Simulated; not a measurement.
We consider AlB2-type AlB₂, described by HSE06 (plane waves, PAW).

Settings: plane-wave cutoff 500 eV, 12×12×8 k mesh (along the axes of the cell as run), Fermi–Dirac smearing 0.05 eV, scalar-relativistic PAW data made under PBE.

Computed at the level's own relaxed cell.

### Question
Give the computed volume per atom, lattice constant a and c axis length.

### Answer

volume per atom: 8.46 Å³/atom
lattice constant a: 2.992 Å
c axis length: 3.274 Å

Measured, for comparison: lattice constant a 3.006 Å, lattice parameter c 3.255 Å (300 K, not corrected to a static lattice, Al-deficient sample, Al0.89B2; as tabulated in Loa et al. (2002), arXiv:cond-mat/0206051). Computed (rounded) less measured: lattice constant a -0.5 %, lattice parameter c +0.6 %. A static lattice is as a rule a little smaller and stiffer than an uncorrected measurement, which can account for part of this.

Note: exact exchange on metals is sensitive to the k mesh and can open a false gap.
